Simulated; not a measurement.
K2Te, response to strain

The parent structure is K2Te in the anti-fluorite structure (space group Fm-3m, No. 225; a = 8.0909 Å). Axes: x, y, z lie along the cube axes.

Strains are applied to the cell and any free atomic positions relax; under biaxial strain the out-of-plane vector relaxes too.

All numbers come from plane-wave PAW DFT at the PBEsol level (unnamed code 420 eV), spin-orbit coupling left out.

```json
[
 {"biaxial strain, plane normal [001], relaxed out of plane (%)": "-3", "out-of-plane strain (%)": "2.45"},
 {"biaxial strain, plane normal [001], relaxed out of plane (%)": "-2.5", "out-of-plane strain (%)": "2.04"},
 {"biaxial strain, plane normal [001], relaxed out of plane (%)": "-2", "out-of-plane strain (%)": "1.62"},
 {"biaxial strain, plane normal [001], relaxed out of plane (%)": "-1.5", "out-of-plane strain (%)": "?"},
 {"biaxial strain, plane normal [001], relaxed out of plane (%)": "-1", "out-of-plane strain (%)": "0.82"},
 {"biaxial strain, plane normal [001], relaxed out of plane (%)": "-0.5", "out-of-plane strain (%)": "0.42"},
 {"biaxial strain, plane normal [001], relaxed out of plane (%)": "0", "out-of-plane strain (%)": "0.00"}
]
```

Question: Fit ε⊥ = −νε + γε² (strains in %) to the rows shown and predict the withheld row.

Answer: Least squares on the printed values gives ν = 0.82 (the biaxial Poisson response) and γ = 0.000 (largest residual 0.01 %); this predicts 1.22 %, and the run gives 1.22 %, in agreement.

No phonon test of stability was made.
